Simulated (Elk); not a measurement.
## Several settings converged on Rh (Fm-3m, 1 atom in the cell)

```xyz
1
Lattice="0.0000 1.9095 1.9095 1.9095 0.0000 1.9095 1.9095 1.9095 0.0000" Properties=species:S:1:pos:R:3 pbc="T T T"
Rh     0.0000     0.0000     0.0000
```

Base method: PBE, all-electron FP-LAPW, Elk's shipped species files, APW+lo basis with extra local orbitals (Elk 10.2.4).

Base settings: xctype = 20; rgkmax = 7.5; stype = 3; swidth = 0.00367493 Ha; ngridk = 5 5 5; gmaxvr = 14 1/bohr; nxlo = 2; lorbcnd = true; rmtscf = 0.92; lmaxi = 2.

**The setting gmaxvr**

The mesh stays at the base's, so the ladder's end is converged at best in this setting alone.

Only quantities that move along the ladder and can be compared are tabulated.

```tsv
gmaxvr	free energy less the last step's (meV/atom)
8 1/bohr	1.59
10 1/bohr	1.34
12 1/bohr	1.08
14 1/bohr	0.87
16 1/bohr	0.51
20 1/bohr	0.22
24 1/bohr	0.00
```

State of the free energy at the end of the ladder: still drifting one way, by 0.51 meV/atom over the last two steps, so the last step is no safe reference.

**The setting lmaxapw**

The mesh stays at the base's, so the ladder's end is converged at best in this setting alone.

Only quantities that move along the ladder and can be compared are tabulated.

| lmaxapw | free energy less the last step's (meV/atom) |
|---|---|
| 6 | -102.90 |
| 7 | -39.03 |
| 9 | -2.70 |
| 10 | -0.36 |
| 12 | 0.00 |
| 14 | 0.00 |

Coarsest lmaxapw that holds the free energy within 2 meV/atom of the last step, with all finer ones: 10; the step before is off by 2.7 meV/atom.

**The setting lmaxo**

The mesh stays at the base's, so the ladder's end is converged at best in this setting alone.

Only quantities that move along the ladder and can be compared are tabulated.

| lmaxo | free energy less the last step's (meV/atom) |
|---|---|
| 3 | -0.55 |
| 4 | 4.22 |
| 5 | 3.47 |
| 7 | -0.74 |
| 8 | 0.00 |

Coarsest lmaxo that holds the free energy within 2 meV/atom of the last step, with all finer ones: 7; the step before is off by 3.5 meV/atom.

On the base run: the starting cell has typed, rounded lattice constants, without a prior relaxation at this level. Its lattice was rescaled by up to half a per cent. Spin polarisation is off. Values depend on the basis (sphere radii, cutoffs, local orbitals), which need not be converged. Without a gap this mesh is coarse (it stands for a supercell whose shortest vector is 14 Å).
